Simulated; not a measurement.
Defect: interstitial O in TiO2 (Pbcn), charge state -2. Computed with PBE, PAW (plane waves to 420 eV).

96-site cell at the relaxed PBE lattice, the Γ point alone, smearing 0.01 eV, spin-restricted, no finite-size correction. No zero-point or tunnelling terms. The charge state is imposed; whether it is stable for some Fermi level was not computed. Sites that were not tried may lie lower.

One image of a converged migration path:

```
Ti32O65
1.0
    9.15828     0.00000     0.00000
    0.00000    11.14777     0.00000
    0.00000     0.00000     9.84642
Ti O
32 65
Direct
  0.24622   0.34042   0.37276
  0.28288   0.34111   0.88310
  0.24530   0.83732   0.37778
  0.25461   0.83656   0.87153
  0.75608   0.34092   0.37525
  0.73022   0.35298   0.88317
  0.75033   0.83380   0.36713
  0.74227   0.84031   0.87771
  0.24989   0.15930   0.12390
  0.24734   0.16408   0.62742
  0.24735   0.66234   0.12493
  0.25717   0.66144   0.63150
  0.74938   0.16165   0.12581
  0.75397   0.16608   0.62784
  0.74499   0.64979   0.10246
  0.75319   0.66227   0.62553
  0.00632   0.41096   0.11716
  0.00594   0.40937   0.63370
  0.99988   0.90994   0.12076
  0.99481   0.91118   0.62772
  0.50793   0.41922   0.12537
  0.49788   0.41246   0.61587
  0.49604   0.91120   0.12882
  0.50228   0.91311   0.62062
  0.00032   0.08750   0.37432
  0.99899   0.09111   0.87514
  0.99815   0.59143   0.37435
  0.00278   0.58781   0.87283
  0.50010   0.09111   0.37800
  0.50467   0.08641   0.87513
  0.49986   0.59358   0.37425
  0.50817   0.56836   0.87831
  0.34508   0.30431   0.06434
  0.36445   0.30830   0.53859
  0.36247   0.81309   0.04164
  0.36421   0.81041   0.53990
  0.85969   0.31545   0.03868
  0.86540   0.31145   0.54090
  0.86128   0.80681   0.03926
  0.86483   0.80975   0.53970
  0.13305   0.18870   0.46366
  0.13376   0.18752   0.96178
  0.13582   0.69170   0.45884
  0.14176   0.69032   0.95734
  0.63515   0.19172   0.46037
  0.63964   0.18976   0.95788
  0.63499   0.69160   0.46109
  0.62336   0.70931   0.95566
  0.38477   0.43852   0.28943
  0.36648   0.45764   0.76456
  0.38341   0.93958   0.29073
  0.38724   0.94229   0.79051
  0.88593   0.44092   0.29014
  0.88656   0.44113   0.79475
  0.88336   0.93891   0.29021
  0.88543   0.94105   0.79005
  0.10949   0.05714   0.21192
  0.11521   0.06094   0.71075
  0.12362   0.55841   0.21584
  0.11122   0.56090   0.70720
  0.61377   0.06159   0.21021
  0.61493   0.06263   0.70955
  0.61149   0.56054   0.21402
  0.61616   0.55978   0.70906
  0.11425   0.43918   0.46326
  0.12385   0.43686   0.95942
  0.11260   0.94077   0.45977
  0.11254   0.93816   0.95961
  0.61454   0.44166   0.45617
  0.68225   0.50745   0.98359
  0.61366   0.93932   0.45755
  0.61528   0.94746   0.96137
  0.38569   0.05910   0.04070
  0.38586   0.06098   0.54358
  0.38665   0.56230   0.04040
  0.38647   0.56212   0.53454
  0.88446   0.05980   0.04123
  0.88437   0.06067   0.54201
  0.91725   0.56751   0.05000
  0.88417   0.56194   0.54041
  0.12554   0.30738   0.21711
  0.14042   0.31015   0.71298
  0.13277   0.80877   0.20907
  0.13559   0.81035   0.70865
  0.63562   0.31186   0.20639
  0.63719   0.31533   0.70691
  0.63275   0.80826   0.20835
  0.63721   0.81358   0.70737
  0.36033   0.18675   0.29525
  0.36702   0.19448   0.79504
  0.36500   0.69303   0.28867
  0.36518   0.69370   0.78937
  0.86251   0.19053   0.29077
  0.86473   0.19305   0.79077
  0.86110   0.68725   0.28824
  0.86381   0.68945   0.79281
  0.51394   0.38480   0.92732
```
Cell charge -2.

### Question
Which atoms (counted from 1) feel the largest forces?

### Answer

| atom | element | Fx | Fy | Fz (eV/Å) |
|---|---|---|---|---|
| 70 | O | -0.27 | -0.25 | 0.34 |
| 97 | O | -0.19 | -0.07 | -0.15 |
| 21 | Ti | 0.13 | 0.07 | -0.15 |
| 48 | O | 0.09 | -0.09 | -0.02 |
| 79 | O | -0.08 | 0.00 | -0.08 |
